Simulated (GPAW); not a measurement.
## A worked fit of the energy against the vacuum, with one run withheld: the (111) slab of Rh (cut from a parent of space group no. 225; 3 atoms in the cell)

```xyz
3
Lattice="2.7004 0.0000 0.0000 1.3502 2.3386 0.0000 0.0000 0.0000 34.4098" Properties=species:S:1:pos:R:3 pbc="T T T"
Rh     1.3502     0.7795    15.0000
Rh     2.7004     1.5591    17.2049
Rh     0.0000     0.0000    19.4098
```

Method: PBE, GPAW PAW datasets PBE (gpaw-data 1.0.1) (plane waves; GPAW).

Base settings: mode = pw; ecut = 600 eV; xc = PBE; kpts = 6 6 1; mesh shift (steps) = 0 0 0; occupations.name = fermi-dirac; occupations.width = 0.1 eV; nbands = -11; convergence.forces = 0.001 eV/Å; symmetry.symmorphic = false.

The last step of the ladder, which sets the zero, is vacuum between outermost atoms (Å) = 30.0.

The starting cell has typed, rounded lattice constants, without a prior relaxation at this level. The slab is cut from that crystal, and its faces are unrelaxed. Its lattice was rescaled by up to half a per cent. Spin polarisation is off. Without a gap this mesh is coarse (it stands for a supercell whose shortest in-plane vector is 16 Å).

The differences are negative here: closer images bind.

An empirical form: the interaction of two facing surfaces decays exponentially with the gap, by the tails of the wave functions or, on ionic faces, by the in-plane pattern of charges: ln|ΔF| = a + b·d. One k-point is taken across the vacuum.

```
vacuum (Å)  size of F less the last step's (meV/atom)  ln of it
----------  -----------------------------------------  --------
3.0                                            350.41     5.859
4.0                                                 ?         ?
5.0                                             13.28     2.586
6.0                                              2.96     1.085
7.0                                              0.77    -0.261
```

### Question
Fit the line to the 4 rows given and predict the withheld one.

### Answer
Means: x̄ = 5.2500, ȳ = 2.3173. Σ(x − x̄)(y − ȳ) = -13.47 and Σ(x − x̄)² = 8.750, so b = -1.540 and a = ȳ − b·x̄ = 10.402; the decay length is 0.65 Å. The largest residual of the fitted rows is 0.12. At x = 4.0 the line gives 4.242, that is 69.5 meV/atom. The run gave 75.97 meV/atom, a miss of 6.47 meV/atom (9 %). The table is a window of a longer ladder. The rows were chosen because the form fits them, the withheld one included, so this shows the method and is no test of the form.

Left out of this page: 7 runs of the series outside the window shown, repeating another row's setting, or not comparable.
